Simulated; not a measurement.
Step by step: energy change on adding I to slab B from I (Cmce)

We look at the energy change on adding I to slab B from I (Cmce). Reaction: cell B + I (Cmce) → cell A. The sign is products less reactants.

A: a slab of Pt (fcc, Fm-3m) cut along (111), 13 atoms, hexagonal cell of 4.81 Å (20.1 Å²), symmetry P31m within 0.02 Å, 9.0 Å thick under 16 Å of vacuum, in-plane vectors held at the crystal's; planes from bottom to top: Pt3 × 4 | I, its two faces unlike (dipole correction applied); added, foreign or displaced atoms, above the top plane: I bound to 3 Pt at 2.74 Å; against B it holds I more, on a cell with three atoms a plane. Spin state of A with PBE: run without spin.

B: a slab of Pt (fcc, Fm-3m) cut along (111), 12 atoms, hexagonal cell of 4.81 Å (20.1 Å²), symmetry P-3m1 within 0.02 Å, 6.9 Å thick under 16 Å of vacuum, in-plane vectors held at the crystal's; planes from bottom to top: Pt3 × 4; all atoms within 0.5 Å of the crystal's sites, so no reconstruction; spin state with PBE: run without spin.

The program with PAW potentials; structures come from PBE+D3(BJ) relaxations, nuclei static, no net charge. The program runs with its PAW set soft_1. Other levels take these structures. The lattices are those relaxed with PBE+D3(BJ), so at other levels the solids can be strained. Space groups of crystals are read within 0.01 Å. Spin-orbit coupling is left out. Cell A has symmetry P31m within 0.02 Å and got no random move, so less symmetric positions, which may lie lower, weren't tried.

Total energies of the cells in eV, at zero smearing width. They compare only within one column; the weights balance every element.

```csv
cell,atoms,weight,r2SCAN+D4
A: Pt(111) slab with I,13,+1,-157986.81339
B: Pt(111) slab,12,−1,-150457.18250
I (Cmce),4,−1/4,-30112.90000
```

r2SCAN+D4: (-157986.81339) − (-150457.18250) − 1/4 × (-30112.90000) = -1.406 eV.

What follows from the r2SCAN+D4 value: Per mole of the reaction as written, -1.406 eV × 96.485 = -135.7 kJ.
